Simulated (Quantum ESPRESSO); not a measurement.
## Converging the SCF threshold: AlGaN2 (P3m1, 4 atoms in the cell)

```xyz
4
Lattice="3.1296 0.0000 0.0000 -1.5648 2.7103 0.0000 0.0000 0.0000 5.0714" Properties=species:S:1:pos:R:3 pbc="T T T"
Al     0.0000     0.0000     5.1177
Ga     1.5648     0.9034     2.5214
N      1.5648     0.9034     0.5670
N      0.0000     0.0000     3.1857
```

Level of theory: LDA (PZ), GBRV 1.5 ultrasoft (LDA) pseudopotentials (plane waves; Quantum ESPRESSO 7.5).

Base settings: ecutwfc = 50 Ry; ecutrho = 250 Ry; occupations = fixed; potentials = {Al: al_lda_v1.uspp.F.UPF, Ga: ga_lda_v1.4.uspp.F.UPF, N: n_lda_v1.2.uspp.F.UPF}; K_POINTS = automatic 7 7 3 0 0 0; nbnd = 24; conv_thr = 1e-10 Ry.

The mesh stays at the base's, so the ladder's end is converged at best in this setting alone.

Only quantities that move along the ladder and can be compared are tabulated.

The count of work is k-points × plane waves × bands × iterations; it is no time. 

The starting cell comes from a database of computed structures (which also holds hypothetical and non-ambient phases and stackings), without a prior relaxation at this level. Its lattice was rescaled by up to half a per cent. One atom was moved a little off its site on purpose.

Steps (conv_thr): 0.0073 Ry; 0.00073 Ry; 7.3e-05 Ry; 7.3e-06 Ry; 7.3e-07 Ry; 7.3e-08 Ry; 7.3e-09 Ry; 1e-10 Ry; 7.3e-12 Ry; 7.3e-14 Ry.

**Question.** What is the coarsest conv_thr that holds the forces within 0.005 eV/Å of the last step, with all finer ones?

**Answer.** 7.3e-07 Ry; the step before is off by 0.029 eV/Å.

**Question.** What is the coarsest conv_thr that holds the free energy within 5 meV/atom of the last step, with all finer ones?

**Answer.** 0.00073 Ry, at 0.43 of the last step's count of work; the step before is off by 11 meV/atom.

**Question.** What is the coarsest conv_thr that holds the pressure within 0.2 GPa of the last step, with all finer ones?

**Answer.** 7.3e-09 Ry; the step before is off by 0.28 GPa.

```csv
conv_thr,free energy less the last step's (meV/atom),pressure (GPa),largest difference of a force vector from the last step's (eV/Å),gap on the mesh (eV),count of work / last
0.0073 Ry,10.71,-17.39,0.582,3.008,0.36
0.00073 Ry,1.26,-50.68,0.738,2.906,0.43
7.3e-05 Ry,0.05,1.97,0.153,2.935,0.50
7.3e-06 Ry,0.00,-0.42,0.029,2.932,0.57
7.3e-07 Ry,0.00,-1.14,0.001,2.931,0.64
7.3e-08 Ry,0.00,-1.14,0.001,2.931,0.64
7.3e-09 Ry,0.00,-1.37,0.001,2.931,0.71
1e-10 Ry,0.00,-1.43,0.000,2.931,0.79
7.3e-12 Ry,0.00,-1.42,0.000,2.931,0.86
7.3e-14 Ry,0.00,-1.42,0.000,2.931,1.0
```

Two neighbours can agree and both be off: 7.3e-07 Ry and 7.3e-08 Ry differ by 0.00 GPa in the pressure, yet lie about 0.28 GPa from the last step. Their count of work is the same: both runs stopped after the same number of iterations, so their agreement is no sign of convergence.
